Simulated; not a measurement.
Foreign atoms on the Al site of Al (fcc): r2SCAN energies against size misfit

Each row is the r2SCAN formation energy in eV of one foreign atom X on an Al site (X_Al), against the perfect crystal and the reservoirs in brackets. Δr is the covalent radius of X less that of Al (Cordero and co-workers, 2008; low-spin Mn, Fe and Co, sp3 C), a crude measure of size in ionic or metallic hosts. An elastic picture makes the cost grow as Δr²; charge, bonding and the reservoirs' own cohesion aren't in it, and the scatter shows how much they weigh.

Plane-wave PAW calculations with the program, its default PAW set, cutoff 500 eV. The structures are at rest with PBE, within the held lattices; other levels are single points on them. Neutral cells; Fermi-Dirac smearing of at most 0.10 eV in the solids, energies taken to zero width. The lattices are those relaxed with PBE, so at other levels the solids can be strained. A dispersion term (D3(BJ), or D4 for r2SCAN) was computed beside these levels and is taken off wherever the name lacks it. The PAW files were made for PBE and serve at the other functionals too. Space groups of crystals are read within 0.01 Å. Static lattices, no vibrational contributions. Spin-orbit coupling is left out. Spin states are those reached from the starting moments, not proven ground states. No correction for cell size. Fe_Al (64 sites; Fe (bcc)); parallel moments: The state moves with the level: A has a net moment of 2.4 μB with r2SCAN and 1.5 μB with PBE; Fe (bcc) has a net moment of 2.6 μB with r2SCAN and 2.2 μB with PBE. Mesh and cell size may move defect energies by 0.1 eV or more.
- A cell is symmetric and got no random move, so less symmetric positions weren't tried (all rows).
- A relaxation starts from a structure prepared with the learned potential CHGNet (all rows).
- A relaxation runs on a coarser mesh than the energies (all rows).

```
system                                           Δr (Å)  Δr² (Å²)  r2SCAN
-----------------------------------------------  ------  --------  ------
1. Pd_Al (64 sites; Pd (fcc))                      0.18     0.032   -1.40
2. Ag_Al (64 sites; Ag (fcc))                      0.24     0.058     [?]
3. Zr_Al (64 sites; Zr (hcp))                      0.54     0.292   -1.23
4. Mo_Al (64 sites; Mo (bcc))                      0.33     0.109   -0.76
5. Fe_Al (64 sites; Fe (bcc)); parallel moments    0.11     0.012    0.02
6. Hf_Al (64 sites; Hf (hcp))                      0.54     0.292   -1.05
7. In_Al (64 sites; In (I4/mmm))                   0.21     0.044    0.69
8. Os_Al (64 sites; Os (hcp))                      0.23     0.053   -0.97
```

Question: Use a least-squares line through the complete rows, the r2SCAN energy on Δr², to estimate the missing value.

Answer: With x = Δr² and y = the r2SCAN energy, the seven complete rows give Σx = 0.834, Σy = -4.70, Σx² = 0.188322, Σxy = -0.81421. The slope is b = (nΣxy − ΣxΣy)/(nΣx² − (Σx)²) = -2.858 and the intercept a = (Σy − bΣx)/n = -0.331 eV. The fitted rows themselves scatter about the line by 0.62 eV (root mean square; median size 0.39), most for row 7 (1.15). For row 2, x = 0.058 gives y = -0.331 + (-2.858) × (0.058) = -0.50 eV. The run itself gives 0.22 eV, so the line misses by 0.72 eV. The slope isn't positive, so size misfit doesn't order these rows.
